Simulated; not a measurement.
Band offsets of MgSe less BeTe at a (110) junction, both in the zinc blende type (MgSe held in this type, which need not be the stable form) on the lattice of BeTe, plain interfaces, from a 7/7 superlattice relaxed at PBE. Every level ran on that geometry; hybrids on coarser meshes.

Levels used, each named beside its values: PBE (plane waves to 420 eV, PAW); r2SCAN (plane waves to 500 eV, PAW); HSE06 (plane waves to 420 eV, PAW). Geometries and values that name no level are of the first. Spin–orbit coupling is left out; with elements this heavy it can move edges by tenths of an eV. Its k-point mesh 6×4×1, Fermi–Dirac width 0.01 eV. HSE06 ran on meshes of its own (5×4×5, 4×3×1); its edges and gaps are taken over the mesh and over extra points off it, mostly where PBE has its edges.

```json
[
 {"level": "PBE", "valence offset (eV)": "-1.15", "conduction offset (eV)": "–", "alignment": "–"},
 {"level": "r2SCAN", "valence offset (eV)": "-1.28", "conduction offset (eV)": "-0.68", "alignment": "type II"},
 {"level": "HSE06", "valence offset (eV)": "?", "conduction offset (eV)": "?", "alignment": "–"}
]
```

Q: Some entries are withheld; supply them.

A: 
- HSE06, valence offset (eV): -1.36
- HSE06, conduction offset (eV): -0.79

Against the last row, PBE's valence offset differs by +0.21 eV (PBE less that row).
